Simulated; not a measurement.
Several settings converged on WSi2 (I4mm, 3 atoms in the cell)

```yaml
crystal:
  lattice:
    - [-1.60018, 1.60018, 3.90326]
    - [1.60018, -1.60018, 3.90326]
    - [1.60018, 1.60018, -3.90326]
  atoms:
    - { symbol: Si, position: [0.67141, 0.67141, 0.00000] }
    - { symbol: Si, position: [0.33500, 0.33500, 0.00000] }
    - { symbol: W, position: [0.00000, 0.00000, 0.00000] }
```

Base method: PBE (plane waves, PAW).

Base settings: basis.ecutwfc = 30.9 Ry; kpoints.mp_grid.grid = 14 14 14; hamiltonian.xc = pbe; hamiltonian.pseudopotentials = {kind: paw} (the program's default PAW files); scf.occupations.method = gaussian; scf.occupations.width = 0.0073 Ry.

The count of work is k-points × plane waves × bands × iterations; it is no time. Core times come from one kind of shared machine, to one figure; runs under 30 s give none.

**The k-point mesh at a smearing width of 0.02 eV**

In this ladder: scf.occupations.width = 0.0015 Ry.

Only quantities that move along the ladder and can be compared are tabulated.

| kpoints.mp_grid.grid | free energy less the last step's (meV/atom) | pressure (GPa) | largest difference of a force vector from the last step's (eV/Å) | count of work / last |
|---|---|---|---|---|
| 5 5 5 | 6.03 | 5.65 | 0.033 | 0.0063 |
| 6 6 6 | -1.91 | 5.55 | 0.009 | 0.011 |
| 7 7 7 | 0.45 | 5.66 | 0.043 | 0.014 |
| 9 9 9 | 1.15 | 5.69 | 0.028 | 0.026 |
| 11 11 11 | 0.14 | 5.64 | 0.032 | 0.044 |
| 13 13 13 | -0.06 | 5.67 | 0.010 | 0.069 |
| 16 16 16 | -0.12 | 5.66 | 0.009 | 0.12 |
| 19 19 19 | 0.13 | 5.66 | 0.009 | 0.19 |
| 34 34 34 | 0.00 | 5.65 | 0.000 | 1.0 |

Coarsest kpoints.mp_grid.grid that holds the forces within 0.02 eV/Å of the last step, with all finer ones: 13 13 13, at 0.069 of the last step's count of work; the step before is off by 0.032 eV/Å.

Coarsest kpoints.mp_grid.grid that holds the pressure within 0.05 GPa of the last step, with all finer ones: 7 7 7, at 0.014 of the last step's count of work; the step before is off by 0.10 GPa.

Coarsest kpoints.mp_grid.grid that holds the free energy within 0.5 meV/atom of the last step, with all finer ones: 11 11 11, at 0.044 of the last step's count of work; the step before is off by 1.2 meV/atom.

**The width of Fermi-Dirac smearing**

In this ladder: kpoints.mp_grid.grid = 23 23 23; scf.occupations.method = fermi_dirac.

Narrow widths need finer meshes than wide ones, so the last steps can hold mesh noise.

Only quantities that move along the ladder and can be compared are tabulated; pressure and forces are left out, as mesh noise rules them at narrow widths.

| scf.occupations.width | free energy less the last step's (meV/atom) | energy extrapolated to zero width less the last step's (meV/atom) | core time / last (rough) |
|---|---|---|---|
| 0.0735 Ry | -537.94 | 157.51 | 1 |
| 0.0367 Ry | -85.15 | 26.56 | 1 |
| 0.022 Ry | -22.85 | 5.69 | 1 |
| 0.0147 Ry | -8.17 | 2.02 | 1 |
| 0.0073 Ry | -1.21 | 0.21 | 0.9 |
| 0.0037 Ry | 0.00 | 0.00 | 1 |

Widest scf.occupations.width that holds the energy extrapolated to zero width within 1 meV/atom of the last step, with all finer ones: 0.0073 Ry; the step before is off by 2.0 meV/atom.

Widest scf.occupations.width that holds the free energy within 5 meV/atom of the last step, with all finer ones: 0.0073 Ry; the step before is off by 8.2 meV/atom.

**The width of cold smearing**

In this ladder: kpoints.mp_grid.grid = 23 23 23; scf.occupations.method = cold.

Narrow widths need finer meshes than wide ones, so the last steps can hold mesh noise.

Only quantities that move along the ladder and can be compared are tabulated; pressure and forces are left out, as mesh noise rules them at narrow widths.

```tsv
scf.occupations.width	free energy less the last step's (meV/atom)	core time / last (rough)
0.0367 Ry	3.55	1
0.022 Ry	0.90	0.9
0.0147 Ry	0.05	1.0
0.0073 Ry	-0.06	1.0
0.0037 Ry	0.00	1
```

Widest scf.occupations.width that holds the free energy within 1 meV/atom of the last step, with all finer ones: 0.022 Ry; the step before is off by 3.5 meV/atom.

On the base run: the starting cell has typed, rounded lattice constants, without a prior relaxation at this level. Its lattice was rescaled by up to half a per cent. One atom was moved a little off its site on purpose. Spin polarisation is off. In the base run, with a pressure of about 6 GPa the cell is away from its equilibrium volume at this level. The program's pressure includes its estimate of the finite-basis (Pulay) stress.

Left out of this page: 4 runs of the series outside the window shown, repeating another row's setting, or not comparable; 1 run of the series unsound by tests on forces, stress, charge or solver warnings.

Keys are those of the program.
